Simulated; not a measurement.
**Step by step: formation energy of ZnS (zinc blende, F-43m) from the elements**

This concerns the formation energy of ZnS (zinc blende, F-43m) from the elements. Reaction: S (Fddd) + Zn (hcp) → ZnS (zinc blende). Negative: the products are lower in energy. The value is per atom of the solid.

ZnS (zinc blende, F-43m), 2 atoms in the cell. Conventional cell: a = b = c = 5.3757 Å, α = β = γ = 90.00°.

The program with PAW potentials; structures come from PBE+D3(BJ) relaxations, nuclei static, no net charge. The program runs with its PAW set soft_1. Larger cells are relaxed from a start prepared with the learned potential CHGNet, on a coarser mesh till forces fall under 0.03 eV/Å, which some starts already meet.

Total energies of the cells in eV, at zero smearing width. They compare only within one column; the weights balance every element.

```csv
cell,atoms,weight,PBE+D3(BJ)
ZnS (zinc blende),2,+32,-4223.35063
S (Fddd),32,−1,-28872.18946
Zn (hcp),2,−16,-6638.89600
```

PBE+D3(BJ): 32 × (-4223.35063) − (-28872.18946) − 16 × (-6638.89600) = -52.695 eV; dividing by 64 atoms gives -0.82 eV/atom.

What follows from the PBE+D3(BJ) value: A formula unit of ZnS has 2 atoms, so it forms with -0.8234 × 2 = -1.647 eV, or -158.9 kJ/mol at 96.485 kJ/mol per eV.
